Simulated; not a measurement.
## Ag: response to strain

The parent structure is Ag in the fcc (Cu type) structure (space group Fm-3m, No. 225; a = 4.0538 Å; relaxed with 0.1 eV smearing). Axes: x, y, z lie along the cube axes.

Strains are applied to the cell and any free atomic positions relax; under biaxial strain the out-of-plane vector relaxes too.

Calculations: plane-wave PAW DFT at the PBEsol level (unnamed code 420 eV), without spin-orbit coupling.

Candidates:
(a) biaxial strain −1.00 %, plane normal [001], relaxed out of plane
(b) biaxial strain +1.50 %, plane normal [001], relaxed out of plane
(c) biaxial strain +2.00 %, plane normal [001], relaxed out of plane
(d) biaxial strain +3.00 %, plane normal [001], relaxed out of plane
(e) biaxial strain −0.50 %, plane normal [001], relaxed out of plane

Notes on the quantities. in-plane stress: mean in-plane stress (compression positive).

### Question
Order them by in-plane stress, highest first.

### Answer
(a) biaxial strain −1.00 %, plane normal [001], relaxed out of plane (+1.1 GPa), (e) biaxial strain −0.50 %, plane normal [001], relaxed out of plane (+0.5 GPa), (b) biaxial strain +1.50 %, plane normal [001], relaxed out of plane (-1.2 GPa), (c) biaxial strain +2.00 %, plane normal [001], relaxed out of plane (-1.5 GPa), (d) biaxial strain +3.00 %, plane normal [001], relaxed out of plane (-1.9 GPa)

Whether these cells are dynamically stable was not tested.
